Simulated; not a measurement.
We look at the formation energy of Cu_Al in Al (fcc, Fm-3m). Reaction: 19 Al (fcc) + Cu (fcc) → cell A.

Cell A: a supercell of 20 sites of Al (fcc, Fm-3m) with Cu on an Al site (8 Al at 2.63 Å and 4 Cu at 2.86 Å); atoms over 4.5 Å from these centres sit 0.13 Å off their sites on average, so the host itself has distorted; spin state with PBE: run without spin, k-point mesh 16×16×1.
```
CELL_PARAMETERS angstrom
      2.85750     0.00000     0.00000
      0.00000     2.85750     0.00000
      0.00000     0.00000    40.41111
ATOMIC_POSITIONS crystal
  Al 0.00000 0.00000 0.00000
  Al 0.50000 0.50000 0.05085
  Al 0.00000 0.00000 0.10169
  Al 0.50000 0.50000 0.15263
  Al 0.00000 0.00000 0.20348
  Al 0.50000 0.50000 0.25429
  Al 0.00000 0.00000 0.30515
  Al 0.50000 0.50000 0.35569
  Al 0.00000 0.00000 0.40645
  Al 0.50000 0.50000 0.45817
  Cu 0.00000 0.00000 0.50000
  Al 0.50000 0.50000 0.54183
  Al 0.00000 0.00000 0.59355
  Al 0.50000 0.50000 0.64431
  Al 0.00000 0.00000 0.69485
  Al 0.50000 0.50000 0.74571
  Al 0.00000 0.00000 0.79652
  Al 0.50000 0.50000 0.84737
  Al 0.00000 0.00000 0.89831
  Al 0.50000 0.50000 0.94915
```

Reference: Al (fcc, Fm-3m), 20 atoms in the cell, a perfect crystal on lattice vectors that match the other cells', k-point mesh 16×16×1 on the run's own vectors.

Reference: Cu (fcc, Fm-3m), 1 atom in the cell; spin state with PBE: run without spin, k-point mesh 28×28×28 on the run's own vectors. Conventional cell: a = 3.6298 Å, b = 3.6298 Å, c = 3.6298 Å, α = 90.00°, β = 90.00°, γ = 90.00°.

All numbers come from an electronic-structure code, plane waves with PAW, the program's default PAW set, cutoff 420 eV. The structures are at rest with PBE, within the held lattices. Neutral cells; Fermi-Dirac smearing of at most 0.10 eV in the solids, energies taken to zero width. Larger cells are relaxed from a start prepared with the learned potential CHGNet till forces fall under 0.03 eV/Å, which some starts already meet. A dispersion term (D3(BJ), or D4 for r2SCAN) was computed beside these levels and is taken off wherever the name lacks it. Nuclei at rest; no vibrational terms. No structure search was made; lower ones may exist. No correction for cell size. The cell is small for its defects, so this is an ordered compound on the host's lattice rather than an isolated defect. The host distorts throughout a defect's cell, so the value holds the energy of that distortion too. Cell A has symmetry P4/mmm and got no random move, so less symmetric positions, which may lie lower, weren't tried.

Task: Predict the value from PBE.

Result: -0.34 eV, for 19 Al (fcc) + Cu (fcc) → cell A.
